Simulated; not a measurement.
## Antifluorite Na₂O

Calculation: Hartree–Fock (PAW).

Numerical settings: plane-wave cutoff 460 eV, 8×8×8 k mesh, Fermi–Dirac smearing 0.01 eV, scalar-relativistic PAW data made under PBE.

Cell: measured lattice: a = 5.5500 Å, b = 5.5500 Å, c = 5.5500 Å, α = 90.00°, β = 90.00°, γ = 90.00°.

| Property | Value |
|---|---|
| band gap | 11.09 eV (on the SCF k mesh) (direct) |

Note: cell and atoms aren't relaxed at this level (pressure -1.8 GPa).

Computed values are for the static lattice.

It cost about 100 core-seconds (a rough figure) of CPU time.
